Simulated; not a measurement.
Given:

```yaml
crystal:
  lattice:
    - [3.14771, 0.00000, 0.00000]
    - [0.00000, 4.58425, 0.00000]
    - [0.00000, 0.00000, 6.37586]
  atoms:
    - { symbol: O, position: [0.00000, 0.00000, 0.64532] }
    - { symbol: O, position: [0.50000, 0.50000, 0.35468] }
    - { symbol: O, position: [0.00000, 0.00000, 0.10336] }
    - { symbol: O, position: [0.50000, 0.50000, 0.89664] }
    - { symbol: Ca, position: [0.00000, 0.50000, 0.63455] }
    - { symbol: Ca, position: [0.50000, 0.00000, 0.36545] }
    - { symbol: Mg, position: [0.00000, 0.50000, 0.11701] }
    - { symbol: Mg, position: [0.50000, 0.00000, 0.88299] }
```

No spin polarisation.

Method: PBEsol (PAW, no spin-orbit coupling). Γ-centred 10×7×5 mesh, Fermi–Dirac width 0.05 eV.

Task: Predict the valence-band top at Γ (three highest levels, from the VBM).

Result: 0.00, -0.03, -0.15 eV.

Task: What band gap does the calculation give?

Result: 4.29 eV.

Task: What gap character (in this cell's own zone, which can be folded) does the calculation give?

Result: Direct at Γ.

Each cell is one ordered arrangement of few atoms, which overstates ordering effects compared with a random alloy. No phonon test of stability was made. The cell was made from MgO by this change: x(Ca) = 0.5, 8 atoms, Pmmn.
